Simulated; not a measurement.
The starting structures come from a database of crystals and need not be the phases stable at ambient conditions.

 Where the default PAW files enter, the runs use the earlier of the program's two default sets.

Here is the system:

```
GeSe2
1.0
    6.36587     0.00000     0.00000
    0.82953     6.31159     0.00000
    2.76817    -3.15579     4.19783
Ge Se
2 4
Direct
  0.25000   0.25000   0.50000
  0.00000   0.00000   0.00000
  0.36296   0.88704   0.51204
  0.62500   0.12500   0.01204
  0.88704   0.36296   0.48796
  0.12500   0.62500   0.98796
```

Space group of this cell: I-42d. The cell is taken as given.

Computed with PBEsol (plane waves, PAW).

The current runs along the normal of the first two printed vectors; no spin-orbit coupling. Scaled by the factor s: the length along the current (ions clamped). Meshes 8×8×8 and 6×6 across the current in all rows.

```tsv
s	mean pressure (GPa)	band gap (eV)
0.97	1.7	?
1.00	-0.3	1.60
1.03	-1.8	1.51
```

Question: Take the slope of the band gap against ln s from the two given rows, extrapolate to s = 0.97, and say what the run there gives.

Answer: Slope = (1.51 − 1.60) / ln 1.03 = -3.04 eV. The line gives 1.60 + (-3.04) × ln 0.97 = 1.69 eV. The run gives 1.70 eV, 0.01 eV over the line, which is no more than the rounding of the gaps can resolve.
